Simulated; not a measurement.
Phonon-limited resistivity of YAl₃ (P6_3/mmc) against temperature in μΩ·cm, PBEsol, DFPT electron-phonon coupling, linearised Boltzmann equation, harmonic crystal at a fixed cell. x, y and z are the axes of this cell:
```yaml
crystal:
  lattice:
    - [6.19738, 0.00000, 0.00000]
    - [-3.09869, 5.36709, 0.00000]
    - [0.00000, 0.00000, 4.60303]
  atoms:
    - { symbol: Y, position: [0.33333, 0.66667, 0.75000] }
    - { symbol: Y, position: [0.66667, 0.33333, 0.25000] }
    - { symbol: Al, position: [0.14815, 0.29630, 0.25000] }
    - { symbol: Al, position: [0.85185, 0.70370, 0.75000] }
    - { symbol: Al, position: [0.85185, 0.14815, 0.75000] }
    - { symbol: Al, position: [0.14815, 0.85185, 0.25000] }
    - { symbol: Al, position: [0.70370, 0.85185, 0.25000] }
    - { symbol: Al, position: [0.29630, 0.14815, 0.75000] }
```

| T | ρ (x, y) | ρ (z) |
|---|---|---|
| 50 K | 0.81 | 0.39 |
| 77 K | 2.5 | 1.24 |
| 100 K | 4.5 | [?] |
| 150 K | 9.6 | 4.7 |
| 200 K | 14.8 | 7.3 |
| 250 K | 19.9 | 9.9 |
| 273 K | [?] | 11.0 |
| 300 K | 25 | 12.4 |
| 350 K | 30 | [?] |
| 400 K | 35 | 17.3 |
| 500 K | 44 | 22 |
| 600 K | 53 | 27 |

What belongs in the gaps?


- 100 K, ρ (z): 2.2
- 273 K, ρ (x, y): 22
- 350 K, ρ (z): 14.8

A metal at this level (no band gap). Only scattering by harmonic phonons is included (no impurities, grain boundaries, electron-electron scattering or thermal expansion). Spin-orbit coupling is left out. Halving the electron mesh (16x16x20) moves the resistivity by up to 14 %. Smearing 0.20 eV; phonons on a 3x3x3 q mesh, which this run doesn't test and which matters most at low temperature.

Computed structure, not matched to a measured one here, so possibly hypothetical: YAl3 (P6_3/mmc).
